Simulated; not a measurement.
Consider CdTe in the zinc blende structure (space group F-43m, No. 216; a = 6.618 Å).

The other end (x = 1) is HgTe in the zinc blende structure (space group F-43m, No. 216): 36.77 Å³/atom, gap zero.

Level of theory: PBE (PAW; 420 eV plane waves; no SOC).

Base values:

```
Item                Value
---------------  --------
Band gap          0.59 eV
Volume per atom  36.23 Å³
```

Now apply this change: a fraction x = 0.5 of the Cd sites is given to Hg, ordered in a cell of 8 atoms (starting symmetry Cm) and fully relaxed.

Tabulated Pauling electronegativity and covalent radius: Cd 1.69, 1.44 Å; Hg 2.00, 1.32 Å.

Starting cell:

```
CELL_PARAMETERS angstrom
      0.00000    -3.31720    -3.31720
     -3.31720    -3.31720     6.63439
     -6.63439     3.31720    -3.31720
ATOMIC_POSITIONS crystal
  Te 0.31250 0.62500 0.43750
  Te 0.81250 0.62500 0.93750
  Te 0.06250 0.12500 0.68750
  Te 0.56250 0.12500 0.18750
  Cd 0.00000 0.00000 0.00000
  Hg 0.50000 0.00000 0.50000
  Cd 0.75000 0.50000 0.25000
  Hg 0.25000 0.50000 0.75000
```

Problem. Estimate the effect on the band gap.

Solution. The band gap becomes zero (base: 0.59 eV).

Problem. How does this affect the mean first-shell distances?

Solution. The mean first-shell distances amounts to Cd–Te 2.867 Å (end compound 2.866 Å), Hg–Te 2.878 Å (end compound 2.880 Å).

Problem. What happens to the volume per atom?

Solution. The volume per atom goes up by 0.273 Å³, from 36.23 Å³ to 36.51 Å³.

These are small ordered cells, not random alloys; other orderings at the same x differ. Spin-orbit coupling, missing from the scalar runs, can matter with Hg and Te. No phonon test of stability was made. All final runs are without spin polarisation. The zero or small gap of CdHgTe2 and HgTe can change with the level of theory.
